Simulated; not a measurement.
Spacing of the highest filled and lowest empty level at the zone centre in eight small model glasses of hand-chosen composition and density, fast-quenched (anions pushed apart in CHGNet runs), each at its PBE geometry, by PBE and by HSE06 (plane waves, PAW). The cells are the first eight to finish that balance their formal charges, show no moments and no lower geometry on charging where those were tested, and have a gap at both levels; defect levels can set the spacings, and exact exchange is cut at the cells' faces.

```csv
cell,quench by,pressure (GPa),levels at the gap,PBE (eV),"experiment, tabulated (eV)"
Si24O49Ag2,CHGNet,-1.1,localised at both edges,2.73,-
Ga24O38Hf,CHGNet,0.1,localised at the filled edge,1.66,-
Ti20O42Zr,CHGNet,1.7,localised at the filled edge,2.74,-
Zr20O45P2,CHGNet,0.9,localised at the filled edge,3.81,-
Ga24O38Si,CHGNet,-0.6,localised at the filled edge,1.42,-
Ti20O42Si,CHGNet,0.0,localised at the filled edge,2.67,-
Ga24O38Sn,CHGNet,1.9,localised at the filled edge,1.31,-
Al54O81,ab initio MD,0.0,localised at the filled edge,3.25,-
```

**Question.** What does HSE06 give, and how does it move these values against PBE?

**Answer.** Si24O49Ag2 4.14, Ga24O38Hf 3.37, Ti20O42Zr 4.27, Zr20O45P2 5.37, Ga24O38Si 3.09, Ti20O42Si 4.14, Ga24O38Sn 3.02, Al54O81 4.96 eV. It raises them by +1.41 to +1.71 eV, +1.60 eV on average. A straight line through the eight gives HSE06 = 0.94 × PBE +1.75 eV, with a scatter of 0.10 eV.
